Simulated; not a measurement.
Consider Al$_{2}$Cu (space group I4/mcm, No. 140; a = 6.059 Å, c = 4.874 Å). Axes: x, y, z lie along a, b, c of the conventional cell.

Calculations: PBE, PAW, 420 eV (spin-orbit coupling left out), earlier PAW set.

It is then changed as follows: uniaxial strain ε_xx = −3.76 %, all other strain components held at zero; the atoms relax in the strained cell.

Problem. How does this affect the largest internal atomic displacement and energy relative to the base?

Solution. The largest internal atomic displacement is 0.025 Å; the energy rises by 11 meV/atom.

Without a gap, meshes like the base's 12×12×12 leave anisotropic stresses uncertain by several tenths of a GPa, and small strain energies with them. Whether these cells are dynamically stable was not tested. All final runs are without spin polarisation.
